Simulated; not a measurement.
Response to strain in Al2CdS4

The reference is Al2CdS4 (space group I-4, No. 82; a = 5.521 Å, c = 10.154 Å). Axes: x, y, z lie along a, b, c of the conventional cell.

Strains are applied to the cell and any free atomic positions relax; under biaxial strain the out-of-plane vector relaxes too.

Calculations: plane-wave PAW DFT at the PBEsol level (unnamed code 420 eV), no spin-orbit coupling.

Notes on the quantities. energy relative to the base: free energy F; pressure: mean of the normal stresses, compression positive.

```json
[
 {"case": "base", "energy relative to the base": "0 meV/atom", "electron mass": "0.36 mₑ along c, 0.23 mₑ across (at Γ)", "out-of-plane strain": "–", "pressure": "0.00 GPa"},
 {"case": "biaxial strain +0.75 %, plane normal [001], relaxed out of plane", "energy relative to the base": "+0.3 meV/atom", "electron mass": "0.36 mₑ out of plane, 0.23 mₑ in plane (at Γ)", "out-of-plane strain": "-0.93 %", "pressure": "-0.22 GPa"},
 {"case": "biaxial strain +1.50 %, plane normal [001], relaxed out of plane", "energy relative to the base": "?", "electron mass": "0.36 mₑ out of plane, 0.23 mₑ in plane (at Γ)", "out-of-plane strain": "?", "pressure": "?"},
 {"case": "biaxial strain +2.25 %, plane normal [001], relaxed out of plane", "energy relative to the base": "+3.0 meV/atom", "electron mass": "0.35 mₑ out of plane, 0.23 mₑ in plane (at Γ)", "out-of-plane strain": "-2.83 %", "pressure": "-0.62 GPa"},
 {"case": "biaxial strain +3.00 %, plane normal [001], relaxed out of plane", "energy relative to the base": "+5.2 meV/atom", "electron mass": "0.35 mₑ out of plane, 0.22 mₑ in plane (at Γ)", "out-of-plane strain": "-3.83 %", "pressure": "-0.82 GPa"}
]
```

Question: Fill in the withheld entries from the trend.

Answer: 
- biaxial strain +1.50 %, plane normal [001], relaxed out of plane, energy relative to the base: +1.3 meV/atom
- biaxial strain +1.50 %, plane normal [001], relaxed out of plane, out-of-plane strain: -1.87 %
- biaxial strain +1.50 %, plane normal [001], relaxed out of plane, pressure: -0.43 GPa

The levels and masses belong to the bands next to the band gap. Masses are band curvatures over ±0.01 Å⁻¹ around the edge. Stability against distortions was not tested.
